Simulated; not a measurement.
This input is the reference run, MoN in the rock salt structure (space group Fm-3m, No. 225; a model cell, its experimental status unchecked), computed with PBE, no spin-orbit coupling:

Input:
```yaml
crystal:
  lattice:
    - [0, 2.1678556804, 2.1678556804]
    - [2.1678556804, 0, 2.1678556804]
    - [2.1678556804, 2.1678556804, 0]
  atoms:
    - { symbol: N, position: [0, 0, 0] }
    - { symbol: Mo, position: [0.5, 0.5, 0.5] }
basis: { ecutwfc: 420, ecutrho_ratio: 4, xc_grid: 2, fft_grid_basis: typed }
kpoints: { mp_grid: { grid: [18, 18, 18] } }
hamiltonian:
  xc: pbe
  dispersion: none
  pseudopotentials: { kind: paw }
scf: { occupations: { method: fermi_dirac, width: 0.05 }, convergence: { dr2_threshold: 0.0000000002 } }
output: { forces: true, stress: true }
checkpoint: { write: state.ck, write_every: 1000 }
```

Question: Write the input for this change: a free-standing slab of 5 layers (10 atoms, 2 a layer) is cut normal to the z axis, with 15 Å of vacuum and the in-plane cell held at bulk.

Answer: 
Input:
```yaml
crystal:
  lattice:
    - [3.0658109045, 0, 0]
    - [0, 3.0658109045, 0]
    - [0, 0, 23.6714227216]
  atoms:
    - { symbol: N, position: [0.25, -0.25, 0.3168377367] }
    - { symbol: Mo, position: [0.75, 0.25, 0.3168377367] }
    - { symbol: N, position: [0.75, -0.75, 0.4084188684] }
    - { symbol: Mo, position: [1.25, -0.25, 0.4084188684] }
    - { symbol: N, position: [1.25, -1.25, 0.5] }
    - { symbol: Mo, position: [1.75, -0.75, 0.5] }
    - { symbol: N, position: [1.75, -1.75, 0.5915811316] }
    - { symbol: Mo, position: [2.25, -1.25, 0.5915811316] }
    - { symbol: N, position: [2.25, -2.25, 0.6831622633] }
    - { symbol: Mo, position: [2.75, -1.75, 0.6831622633] }
basis: { ecutwfc: 420, ecutrho_ratio: 4, xc_grid: 2, fft_grid_basis: typed }
kpoints: { mp_grid: { grid: [15, 15, 1] } }
hamiltonian:
  xc: pbe
  dispersion: none
  pseudopotentials: { kind: paw }
scf: { occupations: { method: fermi_dirac, width: 0.05 }, convergence: { dr2_threshold: 0.000000001 } }
relax: { f_tol: 0.01, max_steps: 50 }
output: { forces: true, stress: true }
checkpoint: { write: state.ck, write_every: 1000 }
```
This is the input that was run; other choices of cell and start would serve too.

Whether these cells are dynamically stable was not tested. The final runs are not spin-polarised. An odd electron count without spin: MoN.
